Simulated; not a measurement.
Amorphous silicon nitride (Si$_{48}$N$_{64}$), 112 atoms at 2.74 g/cm³, one PBE-relaxed geometry, zone centre. Methods: PBE, scalar-relativistic without spin-orbit coupling; r2SCAN, scalar-relativistic without spin-orbit coupling. Plane waves to 420 eV (r2SCAN 500 eV). At PBE the levels at both edges of the gap are localised (band-tail or defect states), and the nearest spread-out levels lie 2.7 eV apart at the zone centre. The higher rungs were started with moments on some atoms, which died out.

The cell was made by melting and quenching with the CHGNet potential and then relaxed with DFT. N atoms were pushed apart under 1.9 Å during the dynamics, to hinder bonds among them. The hot cell started wider than the set density and was brought back towards it in steps. It is the lowest in DFT energy of 2 quenches. It is a model cell: composition and starting density were chosen by hand, and all elements were melted together. No dispersion term was used. Its density started from a set value of 2.73 and ended at 2.74 g/cm³. The quench (nominally 600 K/ps over its main leg) was far faster than any real one, so the model tends to hold more defects than a real film. One small periodic cell is one sample of the glass; other quenches scatter about these values. The volume was free in the relaxation, at fixed shape. Stress components on the final sampling reach 1.0 GPa.

The relaxation ran on the zone centre alone. At PBE the gap between localised states is 1.26 eV on a 2×2×2 Γ-centred mesh, and the spacing at the zone centre alone 1.26 eV.

**Question.** What zone-centre spacing does r2SCAN give, roughly?

**Answer.** 1.60 eV (+0.34 eV against PBE).

The highest filled and the lowest empty state spread over these numbers of atoms (participation numbers): PBE: 5.5 and 6.7; r2SCAN: 5.3 and 5.9.
